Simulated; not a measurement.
Start of a relaxation of Zr-slab on WS2 (a run towards one local minimum of the spacing) (WS2 trigonal-prismatic (1H); facing atoms over hollows or bridges; layers strained to one cell):

```yaml
crystal:
  lattice:
    - [3.15936, 0.00000, 0.00000]
    - [-1.57968, 2.73608, 0.00000]
    - [0.00000, 0.00000, 31.72000]
  atoms:
    - { symbol: S, position: [0.66667, 0.33333, 0.28373] }
    - { symbol: W, position: [0.33333, 0.66667, 0.33323] }
    - { symbol: S, position: [0.66667, 0.33333, 0.38272] }
    - { symbol: Zr, position: [0.00000, 0.00000, 0.47415] }
    - { symbol: Zr, position: [0.66667, 0.33333, 0.55485] }
    - { symbol: Zr, position: [0.00000, 0.00000, 0.63556] }
    - { symbol: Zr, position: [0.66667, 0.33333, 0.71627] }
```

Level of theory: PBE (plane waves to 420 eV, PAW). Scalar-relativistic, without spin–orbit coupling. Its k-point mesh 15×15×1, Fermi–Dirac width 0.05 eV. A dipole correction is on.

Without a dispersion term the force test is met over a range of spacings. Held fixed: the whole cell; x and y of atoms 6, 7 are held; free forces relaxed under 0.012 eV/Å.

What does it relax into, and how much energy is released?

The energy falls by 0.152 eV, and the end has space group P3m1, which the start had and the run cannot lower; the largest move of an atom within the cell is 0.365 Å (S3).

```yaml
crystal:
  lattice:
    - [3.15936, 0.00000, 0.00000]
    - [-1.57968, 2.73608, 0.00000]
    - [0.00000, 0.00000, 31.72000]
  atoms:
    - { symbol: S, position: [0.66667, 0.33333, 0.29099] }
    - { symbol: W, position: [0.33333, 0.66667, 0.34047] }
    - { symbol: S, position: [0.66667, 0.33333, 0.39422] }
    - { symbol: Zr, position: [0.00000, 0.00000, 0.46601] }
    - { symbol: Zr, position: [0.66667, 0.33333, 0.54714] }
    - { symbol: Zr, position: [0.00000, 0.00000, 0.63157] }
    - { symbol: Zr, position: [0.66667, 0.33333, 0.71011] }
```
